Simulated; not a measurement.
**Response to strain in AlP**

The reference is AlP in the zinc blende structure (space group F-43m, No. 216; a = 5.508 Å). Axes: x, y, z lie along the cube axes.

Strains are applied to the cell and any free atomic positions relax; under biaxial strain the out-of-plane vector relaxes too; under stress the whole cell relaxes.

The values are results of PBE, PAW, 420 eV (no spin-orbit coupling), not measurements.

Notes on the quantities. pressure: mean of the normal stresses, compression positive.

```csv
change,pressure,shortest interatomic distance,smallest direct gap,gap character
base,0.00 GPa,2.385 Å,3.09 eV,"indirect, Γ → X"
"biaxial strain −2.27 %, plane normal [001], relaxed out of plane",2.06 GPa,2.367 Å,3.20 eV,"indirect, Γ → X"
"biaxial strain −2.45 %, plane normal [111], relaxed out of plane",3.21 GPa,2.350 Å,3.12 eV,"indirect, Γ → F"
"biaxial strain −0.96 %, plane normal [111], relaxed out of plane",1.21 GPa,[?],3.15 eV,"indirect, Γ → F"
isotropic strain +1.41 %,-3.18 GPa,2.419 Å,2.73 eV,"indirect, Γ → X"
uniaxial strain ε_xx = −5.34 %,4.95 GPa,2.343 Å,3.37 eV,"indirect, Γ → M"
uniaxial strain ε_yy = −2.10 %,1.81 GPa,2.368 Å,3.20 eV,"indirect, Γ → M"
"uniaxial stress, 2 GPa tension along z",–,[?],2.96 eV,"indirect, Γ → X"
tensor shear ε_xz = +1.71 %,0.01 GPa,2.374 Å,[?],"indirect, Γ → X"
```

What belongs in the blanks?


- biaxial strain −0.96 %, plane normal [111], relaxed out of plane, shortest interatomic distance: 2.371 Å
- uniaxial stress, 2 GPa tension along z, shortest interatomic distance: 2.392 Å
- tensor shear ε_xz = +1.71 %, smallest direct gap: 2.88 eV

Beyond what the load breaks, stability against distortions was not tested. Labels are those of the standard path for the cell's own space group.
